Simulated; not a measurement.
An input for the program (LDA) and the part of its output that reports the quasi-harmonic study. Lengths are of the primitive cell. Dynamical quadrupoles are not included, which affects long acoustic waves in this non-centrosymmetric crystal.

Input:
```yaml
crystal:
  lattice:
    - [0.0, 2.8143865662, 2.8143865662]
    - [2.8143865662, 0.0, 2.8143865662]
    - [2.8143865662, 2.8143865662, 0.0]
  atoms:
    - { symbol: As, position: [0.25, 0.25, 0.25] }
    - { symbol: Al, position: [0.0, 0.0, 0.0] }
kpoints:
  mp_grid: { grid: [10, 10, 10] }
hamiltonian:
  xc: lda
  pseudopotentials: { kind: paw }
scf:
  occupations: { method: fixed }
phonons:
  method: dfpt
  qmesh: [5, 5, 5]
  temperatures: { t_max: 1000, t_step: 25 }
  thermal_expansion: {}
checkpoint:
  write: run
```

```
--- Thermal expansion: 10 cells in 3 rounds, 0 GPa ---
  no lower state was reached at cell 4
  without vibrations: a 3.98037, b 3.98037, c 3.98037 Å, V 44.5920 Å³, B 75.52 GPa
  at 0 K: a 3.98613, b 3.98613, c 3.98613 Å, V 44.7857 Å³, B 74.45 GPa
  zero-point expansion: a +0.145, b +0.145, c +0.145, V +0.434 %
      T/K        a/Å        b/Å        c/Å       V/Å³ | expansion of a, b, c, V (1e-6/K)   | that of V in the mean from 25 °C | C_P, C_V (J/mol K of the cell) | B_T, B_S (GPa)
     0.00    3.98613    3.98613    3.98613    44.7857 |    0.00    0.00    0.00    0.00 |    4.93 |     0.000     0.000 |    74.45    74.45
   100.00    3.98598    3.98598    3.98598    44.7806 |    0.23    0.23    0.23    0.68 |    7.98 |    23.374    23.373 |    74.21    74.21
   200.00    3.98667    3.98667    3.98667    44.8039 |    2.94    2.94    2.94    8.82 |   10.82 |    38.451    38.420 |    73.51    73.57
   298.15    3.98808    3.98808    3.98808    44.8515 |    4.12    4.12    4.12   12.35 |       - |    44.084    43.994 |    72.70    72.84
   375.00    3.98942    3.98942    3.98942    44.8968 |    4.59    4.59    4.59   13.77 |   13.12 |    46.143    46.005 |    72.03    72.25
   475.00    3.99134    3.99134    3.99134    44.9614 |    4.97    4.97    4.97   14.90 |   13.85 |    47.607    47.404 |    71.16    71.47
   575.00    3.99337    3.99337    3.99337    45.0302 |    5.22    5.22    5.22   15.67 |   14.39 |    48.441    48.172 |    70.28    70.68
   675.00    3.99550    3.99550    3.99550    45.1022 |    5.42    5.42    5.42   16.26 |   14.83 |    48.971    48.635 |    69.41    69.89
   775.00    3.99770    3.99770    3.99770    45.1768 |    5.59    5.59    5.59   16.76 |   15.21 |    49.340    48.935 |    68.53    69.10
   875.00    3.99996    3.99996    3.99996    45.2536 |    5.74    5.74    5.74   17.21 |   15.54 |    49.617    49.139 |    67.66    68.32
   975.00    4.00229    4.00229    4.00229    45.3325 |    5.88    5.88    5.88   17.63 |   15.84 |    49.837    49.285 |    66.79    67.54
  1000.00    4.00288    4.00288    4.00288    45.3525 |    5.91    5.91    5.91   17.73 |   15.91 |    49.886    49.315 |    66.57    67.34
  the static fit leaves 0.000 meV an atom of the energies and, of the stresses, 0.000 GPa of each cell's largest along a strain (root mean squares over the cells), whose Pulay part it has at -0.007 GPa
  vibrations' free energy: its fit passes through its cells
  the electrons' free energy at temperature is not in it: every band gap is over 1.03 eV
  free energies summed between the sampled wave vectors
  estimated error of the fitted expansion in any direction: up to 0.045e-6/K, at 1000 K, with few degrees of freedom (an estimate, not a bound: it was exceeded on models of known expansion)
  by sums over the sampled wave vectors an expansion of the volume parts by up to 0.32e-6/K
  by a static energy of one degree less an expansion of the volume parts by up to 0.00e-6/K
  band gaps on the cells' k-points are 1.273 to 1.379 eV
```

Warnings of the run: phonon_interpolation_lacks_quadrupole_term, thermal_expansion_settings.

Cost: very roughly 100 core-minutes.

The crystal is held in this phase throughout; melting and phase transitions are not modelled.

The program is an electronic-structure code.
